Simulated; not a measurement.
Point defect Y on the In site in bixbyite In2O3

Computed with PBE, PAW (plane waves to 420 eV). Cell: 80 sites, 1×1×1 repeats of a cell of 80 atoms; final energies on a 2×2×2 Γ-centred mesh. Site at the start: the In site of C3i symmetry (8b), called In(2) here. Energies of charged states are corrected for periodic images (point charge plus alignment at distant sites). Dielectric constants: PBE linear response of the host. Host gap at this level: 0.94 eV. A cell of this size leaves errors of a few tenths of an eV. PBE underestimates the host's gap, which shifts levels and can delocalise carriers. Spin–orbit coupling is left out. Each state is the lowest found from its start.

Formation energies E_f are given with the Fermi level at the valence-band maximum. Chemical conditions: In-rich (Δμ(In) = 0.00 eV, Δμ(Y) = -1.74 eV, bounded by YIn3 (Pm-3m); only phases computed here count, gases as isolated molecules at 0 K). Reference phases: In: tetragonal indium, Y: hcp Y. Y2O3 isn't among the bounding phases. It would hold Y's chemical potential well below the value used here and so raise the formation energy. The negative value thus belongs to conditions under which Y2O3 would form, and doesn't show that Y dissolves freely in In2O3.

Charges with a result: +1, 0, −1. Others weren't obtained, and one of them could lie lower, also by skipping a charge.

```
charge         moment (μB)  point group  largest move off a lattice site (Å)  image correction with alignment (eV)  E_f, In-rich (eV)
------  ------------------  -----------  -----------------------------------  ------------------------------------  -----------------
+1*             fractional            –                                 0.07                                     –                  –
0       not spin-polarised          C3i                                 0.06                                  0.00              -2.95
−1*               quenched          C3i                                 0.06                                     –                  –
```

* At this level the carrier isn't localised at the defect: at charge +1 holes occupy the valence band; at charge −1 electrons occupy the conduction band. Such a state is shallow or no state of the defect, and this cell gives it no level.

Point groups are those of the whole cell at tolerances of 0.03 and 0.1 Å ("near" where only the looser one holds); none is given for unsettled states.

Starting moments that weren't kept: charge −1 began with 1 μB and ended with 0.0.

Flagged in the runs: a host whose relaxation on this sampling wasn't shown to rest, host ions not shown at rest.

All states together cost around 4 core-hours (rough).
